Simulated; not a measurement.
Terminations of the (111) surface of fcc Pd, measured from the surface 'clean 1x1'. Atoms come from or go to: C: graphite, Co: hcp Co, ferromagnetic, Cu: fcc Cu, Ir: fcc Ir, Mg: hcp Mg, Mn: fcc-type Mn, layered antiferromagnet, Pd: fcc Pd, Rh: fcc Rh, Sb: rhombohedral Sb, Sn: beta tin, Te: trigonal Te. ΔE is the energy of forming the row's surface from that one (negative: more stable at these reservoirs); the vacuum level's shift is aligned on the shared bottom. No zero-point or thermal terms. These are constructed structures in small cells; real faces may alloy, dewet or reconstruct in larger ones, and not all known structures of the face are among them. Slabs of about 11 Å with all that they carry, Fermi-Dirac smearing of 0.1 eV. Bottom of the slabs: a bare face, its two planes held. Relaxed from the named starts with such symmetry as they have, on meshes of like density; energies extrapolated to zero smearing; no spin-orbit coupling, no U. Spin-polarised runs, if any, are marked in brackets, and their order is one that fits the cell; the others ran without spin. A dash marks a value that is undefined for that row (no clear gap, or no work function of a gapped slab) or was not read reliably on its mesh.

These are PBE (plane waves to 420 eV, PAW) values and carry that method's errors.

```tsv
surface	atoms added per 1x1	ΔE per 1x1 (eV)	shift of the vacuum level (eV)	work function (eV)
(√3x√3)R30° layer of C, one a cell, on the site that continues the host's stacking	+0.333 C	?	0.27	5.49
(√3x√3)R30° surface alloy, Sb on one Pd site of the top plane	-0.333 Pd, +0.333 Sb	?	-0.52	4.70
(√3x√3)R30° layer of Sb, one a cell, on the site that continues the host's stacking	+0.333 Sb	-0.53	-0.98	4.24
a pseudomorphic layer of Mg in the host's stacking	+1 Mg	-0.61	-1.12	4.10
a pseudomorphic layer of Co in the host's stacking [spin, 2.6 μB a cell]	+1 Co	?	-0.54	4.68
a pseudomorphic layer of Ir in the other hollow	+1 Ir	?	0.48	5.69
a layer of Sn in place of the second plane	-1 Pd, +1 Sn	0.31	-0.16	5.06
a layer of Mn in place of the second plane [spin, 4.6 μB a cell]	+1 Mn, -1 Pd	-0.44	-0.51	4.71
a pseudomorphic layer of Rh in the host's stacking	+1 Rh	0.49	0.05	5.27
a pseudomorphic layer of Cu in the other hollow	+1 Cu	0.00	-0.59	4.64
clean 1x1	none	0.00	0.00	5.21
(√3x√3)R30° layer of Te, one a cell, on the site that continues the host's stacking	+0.333 Te	?	-0.86	4.35
```

**Question.** Some entries are withheld; supply them.

**Answer.** 
- (√3x√3)R30° layer of C, one a cell, on the site that continues the host's stacking, ΔE per 1x1 (eV): 0.32
- (√3x√3)R30° surface alloy, Sb on one Pd site of the top plane, ΔE per 1x1 (eV): -0.82
- a pseudomorphic layer of Co in the host's stacking [spin, 2.6 μB a cell], ΔE per 1x1 (eV): 0.57
- a pseudomorphic layer of Ir in the other hollow, ΔE per 1x1 (eV): 0.68
- (√3x√3)R30° layer of Te, one a cell, on the site that continues the host's stacking, ΔE per 1x1 (eV): -0.59
